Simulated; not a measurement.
Start of a relaxation of CdI2 on CdI2 (CdI2 octahedral (1T); facing atoms over hollows or bridges):

```yaml
crystal:
  lattice:
    - [4.24647, 0.00000, 0.00000]
    - [-2.12323, 3.67755, 0.00000]
    - [0.00000, 0.00000, 27.98000]
  atoms:
    - { symbol: I, position: [0.66667, 0.33333, 0.32166] }
    - { symbol: Cd, position: [0.00000, 0.00000, 0.38313] }
    - { symbol: I, position: [0.33333, 0.66667, 0.44460] }
    - { symbol: I, position: [0.66667, 0.33333, 0.55540] }
    - { symbol: Cd, position: [0.00000, 0.00000, 0.61687] }
    - { symbol: I, position: [0.33333, 0.66667, 0.67834] }
```

Method: PBE+D3(BJ) (plane waves to 420 eV, PAW). No spin–orbit coupling. Its k-point mesh 9×9×1, Fermi–Dirac width 0.01 eV. A dipole correction is on.

Held fixed: the whole cell; free forces relaxed under 0.012 eV/Å.

Question: What does it relax into, and how much energy is released?

Answer: The energy falls by 0.018 eV, and the end has space group P-3m1, which the start had and the run cannot lower; the largest move of an atom within the cell is 0.168 Å (I6).

```yaml
crystal:
  lattice:
    - [4.24647, 0.00000, 0.00000]
    - [-2.12323, 3.67755, 0.00000]
    - [0.00000, 0.00000, 27.98000]
  atoms:
    - { symbol: I, position: [0.66667, 0.33333, 0.31565] }
    - { symbol: Cd, position: [0.00000, 0.00000, 0.37772] }
    - { symbol: I, position: [0.33333, 0.66667, 0.43955] }
    - { symbol: I, position: [0.66667, 0.33333, 0.56045] }
    - { symbol: Cd, position: [0.00000, 0.00000, 0.62228] }
    - { symbol: I, position: [0.33333, 0.66667, 0.68435] }
```
